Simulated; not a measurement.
A 95-atom cell of Y on the Hf site + Y on the Hf site + O vacancy in monoclinic HfO2, charge 0, off equilibrium (a step of a relaxation). These are PBE, PAW (plane waves to 420 eV) values and carry that method's errors. 2×2×2 shifted k-points, no spin polarisation. The relaxation began from host sites, with small random moves.

```
95
Lattice="10.323 0.000 0.003 0.000 10.424 0.000 -1.800 0.000 10.552" Properties=species:S:1:pos:R:3 pbc="T T T"
Y      1.326     0.112     1.070
Y      0.826     2.476     3.855
Hf     3.472     2.829     1.514
Hf     3.071     5.008     4.196
O     -0.417     0.791     4.431
O      1.535     3.960     5.266
O      1.920     3.981     2.490
O      2.293     1.268     2.705
O      2.929     1.388     0.029
O      4.215     3.478     3.456
O      4.653     4.341     0.791
Hf     0.338     0.195     6.359
Hf    -0.106     2.384     9.003
Hf     2.601     2.827     6.841
Hf     2.108     4.981     9.451
O     -1.406     1.048     9.829
O     -0.866     1.690     7.096
O      0.512     3.878    10.417
O      0.996     3.953     7.808
O      1.465     1.258     8.014
O      1.984     1.300     5.465
O      3.334     3.492     8.726
O      3.853     4.302     6.092
Hf     1.233     5.412     1.100
Hf     0.801     7.580     3.741
Hf     3.480     8.018     1.562
Hf     3.003    10.195     4.189
O     -0.385     6.041     4.463
O      0.019     6.893     1.832
O      1.429     9.069     5.182
O      1.928     9.037     2.609
O      2.391     6.451     2.766
O      2.807     6.525     0.134
O      4.265     8.723     3.453
O      4.661     9.550     0.817
Hf     0.357     5.439     6.387
Hf    -0.110     7.576     9.011
Hf     2.584     8.042     6.827
Hf     2.145    10.223     9.440
O     -1.340     6.101     9.762
O     -0.876     6.910     7.129
O      0.602     9.025    10.415
O      0.986     9.154     7.802
O      1.477     6.477     8.041
O      1.932     6.573     5.406
O      3.342     8.720     8.701
O      3.785     9.513     6.067
Hf     6.388     0.199     1.098
Hf     5.915     2.350     3.758
Hf     8.335     2.963     1.483
Hf     8.209     4.984     4.169
O      4.730     0.880     4.474
O      5.203     1.715     1.837
O      6.631     3.857     5.129
O      6.898     3.994     2.455
O      7.562     1.299     2.733
O      7.976     1.397     0.130
O      9.277     3.463     3.249
O      9.852     4.145     0.753
Hf     5.506     0.191     6.385
Hf     5.047     2.363     8.980
Hf     7.750     2.805     6.796
Hf     7.302     4.970     9.425
O      3.885     0.869     9.731
O      4.314     1.698     7.116
O      5.630     3.932    10.392
O      6.170     3.937     7.783
O      6.644     1.259     8.028
O      7.074     1.310     5.388
O      8.516     3.548     8.636
O      9.000     4.250     6.004
Hf     6.331     5.514     1.064
Hf     5.964     7.604     3.765
Hf     8.627     8.035     1.560
Hf     8.192    10.184     4.184
O      4.778     6.107     4.487
O      5.197     6.957     1.850
O      6.597     9.060     5.188
O      7.053     9.167     2.532
O      7.520     6.467     2.765
O      7.967     6.569     0.122
O      9.379     8.652     3.462
O      9.722     9.583     0.852
Hf     5.526     5.443     6.386
Hf     5.058     7.615     9.009
Hf     7.740     8.041     6.835
Hf     7.291    10.221     9.486
O      3.810     6.137     9.739
O      4.312     6.924     7.111
O      5.652     9.099    10.427
O      6.156     9.150     7.815
O      6.646     6.473     8.048
O      7.127     6.540     5.411
O      8.519     8.747     8.758
O      8.926     9.516     6.098
```

Question: Which atoms (counted from 1) feel the largest forces, and how much energy is released by the end of this relaxation?

Answer: 
| atom | Fx | Fy | Fz | size (eV/Å) |
|---|---|---|---|---|
| Hf50 | 0.43 | -0.08 | 0.12 | 0.46 |
| Y2 | -0.14 | 0.39 | 0.19 | 0.45 |
| Y1 | 0.14 | -0.26 | -0.19 | 0.35 |
Relaxation lowers the energy by 0.067 eV.
